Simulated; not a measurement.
Some atoms of an NVE trajectory of CuI (zinc blende), cell Cu32I32, started from the crystal, above the temperature where the real material changes phase or loses its order [in the run: the framework stayed ordered while some atoms moved; mean temperature 641 K (target 660 K); density 5.27 g/cm³, volume +8 % from the start crystal's; mean pressure 0.4 GPa against a target of 0]; time step 3.0 fs, velocity Verlet. All values below come from PBE, large-core I (plane waves, PAW). On the run's last frame a denser k-mesh moved the forces by 0.012 eV/Å rms, the static pressure by -0.15 GPa and the free energy by -9 meV/atom, which is about how far such values are converged.

| atom | mass (u) | x y z (Å) | v (Å/fs) | F (eV/Å) |
|---|---|---|---|---|
| Cu20 | 63.546 | 3.54710 9.40949 0.78929 | -0.001226 0.000402 0.001323 | 0.2755 0.6148 -0.1870 |
| I48 | 126.904 | 10.89822 4.16798 10.74205 | 0.000984 -0.000358 0.000247 | -1.5834 0.8397 0.2079 |
| Cu49 | 63.546 | 6.32328 4.93473 -0.55746 | 0.000675 -0.001610 -0.000864 | 1.2084 0.4408 0.6999 |
| I55 | 126.904 | 10.89205 7.65598 1.24612 | 0.000936 -0.002064 0.000434 | 0.0775 -0.1221 -0.3826 |

Question: Give their positions one step later.

Answer: x' = x + vΔt + FΔt²/(2m), with 1 eV/(Å·u) = 0.0096485 Å/fs².
```tsv
atom	x' y' z' (Å)
Cu20	3.54362 9.41111 0.79313
I48	10.90063 4.16720 10.74286
Cu49	6.32613 4.93020 -0.55957
I55	10.89488 7.64974 1.24729
```
